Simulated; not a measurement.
WO2: element substitutions

The reference is WO2 in the rutile structure (space group P4_2/mnm, No. 136; a = 4.9549 Å, c = 2.6710 Å).

Each row replaces one element on all its sites; cell and atoms are relaxed.

Computed with PBEsol/PAW, no SOC.

| variant | shortest interatomic distance | c/a ratio |
|---|---|---|
| base | 1.964 Å | 0.539 |
| O → S | 2.354 Å | 0.544 |
| W → B | 1.597 Å | 0.603 |
| O → C | 2.040 Å | 0.617 |

Stability against distortions was not tested. As relaxed here, WS2, BO2 and WC2 are hypothetical phases, not in the database extracts checked. No Hubbard U is applied, and correlation can decide whether such a compound is a metal. The base started in a 6-atom P2_1/c cell and relaxed to P4_2/mnm at this level. This cell is too small for the W–W pairing along the chains of real monoclinic WO2, so the rutile base is an idealised, undistorted form. The final runs are not spin-polarised. WS2, BO2 and WC2 all have a higher density of states at the Fermi level than the base and may be magnetic at this level.
